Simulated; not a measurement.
NaI: response to strain

Consider NaI in the rock salt structure (space group Fm-3m, No. 225).

```
CELL_PARAMETERS angstrom
      0.00000     3.26405     3.26405
      3.26405     0.00000     3.26405
      3.26405     3.26405     0.00000
ATOMIC_POSITIONS crystal
  Na 0.00000 0.00000 0.00000
  I  0.50000 0.50000 0.50000
```

Cartesian axes are those of the cell as printed.

Strains are applied to the cell and any free atomic positions relax.

All numbers come from PBE, spin-orbit coupling left out.

Notes on the quantities. energy relative to the base: free energy F.

```csv
uniaxial strain ε_zz (%),energy relative to the base (meV/atom)
-3,3.4
-2.5,2.3
-2,1.4
-1.5,0.8
-1,0.4
-0.5,?
0,0.0
```

Question: Fit ΔE = Aε² + Bε³ (ε in %) to the rows shown and predict the withheld row.

Answer: Least squares on the printed values gives A = 0.324 and B = -0.017 meV/atom (largest residual 0.1 meV/atom); this predicts 0.1 meV/atom, and the run gives 0.1 meV/atom, in agreement.

Whether these cells are dynamically stable was not tested.
